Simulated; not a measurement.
System: cubic perovskite LaAlO3 (cubic high-temperature phase). Method: PBE0 (PAW).

Run with plane-wave cutoff 460 eV, 6×6×6 k mesh, Fermi–Dirac smearing 0.01 eV, scalar-relativistic PAW data made under PBE.

Equation-of-state points:

| V (Å³/atom) | E − E_lowest (meV/atom) | P (GPa) |
|---|---|---|
| 10.230 | 19.83 | 12.40 |
| 10.499 | 4.58 | 5.89 |
| 10.861 | 0.00 | -1.62 |
| 11.037 | 3.58 | -4.84 |
| 11.307 | 15.50 | -9.25 |

Estimate the bulk modulus from the pressures at 10.499 and 10.861 Å³/atom, and compare it with a fit to all energies.

B = −V dP/dV. Between V = 10.499 and 10.861 Å³/atom, dP/dV = (-1.62 − (5.89))/(10.861 − 10.499) = -20.7 GPa per Å³/atom; at the midpoint 10.680 Å³/atom this gives B ≈ 222 GPa. The third-order Birch–Murnaghan fit gives V0 = 10.777 Å³/atom, B0 = 213 GPa, B′ = 4.2, which lies 4 % below that estimate.

Measured, for comparison: bulk modulus 215 ± 4 GPa (room temperature, not corrected to a static lattice, cubic phase above 14 GPa, extrapolated to zero pressure; as tabulated in Guennou et al. (2011), arXiv:1105.1276). Computed less measured: bulk modulus -0.9 % (inside the measured uncertainty).

Note: the relaxation could not lower the start's symmetry, so the cell can be a saddle point above a distorted one.

Spin–orbit coupling is not included.

Computed values are for the static lattice.
